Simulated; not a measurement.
Starting geometry of a relaxation of a model of amorphous carbon (C₆₄), as a machine-learned potential (CHGNet) and a short ab initio anneal left it, thermal displacements included (the thermostat lags, so the frame can be far hotter than the set 300 K). It is a model cell: composition and starting density were chosen by hand, and all elements were melted together.

```yaml
crystal:
  lattice:
    - [8.79390, 0.00000, 0.00000]
    - [0.00000, 8.79390, 0.00000]
    - [0.00000, 0.00000, 8.79390]
  atoms:
    - { symbol: C, position: [0.03831, 0.17115, 0.78233] }
    - { symbol: C, position: [0.42811, 0.44957, 0.75960] }
    - { symbol: C, position: [0.47414, 0.64872, 0.50101] }
    - { symbol: C, position: [0.33729, 0.56288, 0.53916] }
    - { symbol: C, position: [0.12505, 0.90865, 0.94225] }
    - { symbol: C, position: [0.61246, 0.19399, 0.07819] }
    - { symbol: C, position: [0.62046, 0.61877, 0.54516] }
    - { symbol: C, position: [0.45040, 0.82014, 0.50174] }
    - { symbol: C, position: [0.40668, 0.78453, 0.94272] }
    - { symbol: C, position: [0.83107, 0.07992, 0.42511] }
    - { symbol: C, position: [0.52505, 0.10096, 0.39149] }
    - { symbol: C, position: [0.13037, 0.26023, 0.37588] }
    - { symbol: C, position: [0.64544, 0.61681, 0.70008] }
    - { symbol: C, position: [0.22840, 0.29922, 0.63856] }
    - { symbol: C, position: [0.89151, 0.48247, 0.23637] }
    - { symbol: C, position: [0.71776, 0.16121, 0.67478] }
    - { symbol: C, position: [0.18169, 0.23391, 0.78464] }
    - { symbol: C, position: [0.04506, 0.50172, 0.22354] }
    - { symbol: C, position: [0.96777, 0.12463, 0.90880] }
    - { symbol: C, position: [0.74164, 0.08701, 0.08401] }
    - { symbol: C, position: [0.27761, 0.79347, 0.02217] }
    - { symbol: C, position: [0.07149, 0.12204, 0.28082] }
    - { symbol: C, position: [0.43413, 0.29531, 0.86323] }
    - { symbol: C, position: [0.43669, 0.85113, 0.66114] }
    - { symbol: C, position: [0.37948, 0.28488, 0.20697] }
    - { symbol: C, position: [0.08290, 0.60021, 0.10437] }
    - { symbol: C, position: [0.37747, 0.14261, 0.33293] }
    - { symbol: C, position: [0.55333, 0.60618, 0.97113] }
    - { symbol: C, position: [0.76255, 0.52060, 0.12522] }
    - { symbol: C, position: [0.15002, 0.39734, 0.28451] }
    - { symbol: C, position: [0.34412, 0.41178, 0.62395] }
    - { symbol: C, position: [0.08818, 0.05113, 0.98919] }
    - { symbol: C, position: [0.79164, 0.01929, 0.21159] }
    - { symbol: C, position: [0.23163, 0.65713, 0.11679] }
    - { symbol: C, position: [0.18538, 0.61823, 0.52865] }
    - { symbol: C, position: [0.76237, 0.51083, 0.33036] }
    - { symbol: C, position: [0.04310, 0.62713, 0.57624] }
    - { symbol: C, position: [0.70424, 0.18039, 0.82256] }
    - { symbol: C, position: [0.40930, 0.82086, 0.79277] }
    - { symbol: C, position: [0.27715, 0.22639, 0.08862] }
    - { symbol: C, position: [0.07065, 0.77709, 0.90845] }
    - { symbol: C, position: [0.82320, 0.11130, 0.94238] }
    - { symbol: C, position: [0.73656, 0.58668, 0.98719] }
    - { symbol: C, position: [0.83885, 0.14099, 0.57046] }
    - { symbol: C, position: [0.62544, 0.48125, 0.23734] }
    - { symbol: C, position: [0.96991, 0.22054, 0.64060] }
    - { symbol: C, position: [0.49587, 0.56147, 0.12281] }
    - { symbol: C, position: [0.54954, 0.94280, 0.43900] }
    - { symbol: C, position: [0.14844, 0.14135, 0.12619] }
    - { symbol: C, position: [0.77382, 0.60771, 0.46601] }
    - { symbol: C, position: [0.33573, 0.55708, 0.17880] }
    - { symbol: C, position: [0.99356, 0.65857, 0.94919] }
    - { symbol: C, position: [0.80516, 0.61520, 0.72858] }
    - { symbol: C, position: [0.09253, 0.25167, 0.53484] }
    - { symbol: C, position: [0.54462, 0.30769, 0.18298] }
    - { symbol: C, position: [0.67382, 0.02931, 0.35687] }
    - { symbol: C, position: [0.88736, 0.64108, 0.58002] }
    - { symbol: C, position: [0.85982, 0.62137, 0.88762] }
    - { symbol: C, position: [0.57302, 0.23441, 0.92723] }
    - { symbol: C, position: [0.30743, 0.42655, 0.24944] }
    - { symbol: C, position: [0.22415, 0.12330, 0.39591] }
    - { symbol: C, position: [0.29039, 0.25884, 0.91320] }
    - { symbol: C, position: [0.53284, 0.55870, 0.80536] }
    - { symbol: C, position: [0.92518, 0.05710, 0.31010] }
```

The numbers are results of PBE, scalar-relativistic without spin-orbit coupling (plane waves to 420 eV, PAW), not measurements. Sampling: one k-point at (1/4, 1/4, 1/4); Fermi-Dirac width 0.05 eV; no spin polarisation. The cell is held.

Bonds are counted up to C-C 1.76 Å.

Question: What does the relaxation do?

Answer: The energy falls by 232 meV/atom in 15 steps, and the largest force component goes from 6.27 to 0.023 eV/Å. The calculation finished and met its thresholds. A later point on a denser mesh shows stress components of up to 5.5 GPa. Mean coordination at one set of cut-offs (metal atoms count anions alone where O, N, F or Cl are present): C 2.94 to 3.03. A later run seeded with moments kept them and lay lower, so this end isn't the lowest state found.

Question: Which 12 atoms move most, and how (Å, apart from the cell's own change and a common shift)?

Answer: 
```tsv
atom	dx	dy	dz
C28	0.32	-0.56	-0.08
C39	-0.07	0.59	-0.19
C9	-0.22	0.47	-0.29
C47	0.14	-0.52	-0.15
C46	0.25	-0.45	-0.07
C24	-0.32	0.22	-0.29
C51	0.14	-0.14	-0.32
C33	-0.07	0.36	0.09
C27	0.02	0.28	0.22
C20	0.01	0.34	0.01
C5	0.06	-0.14	0.30
C61	-0.08	0.31	0.12
```
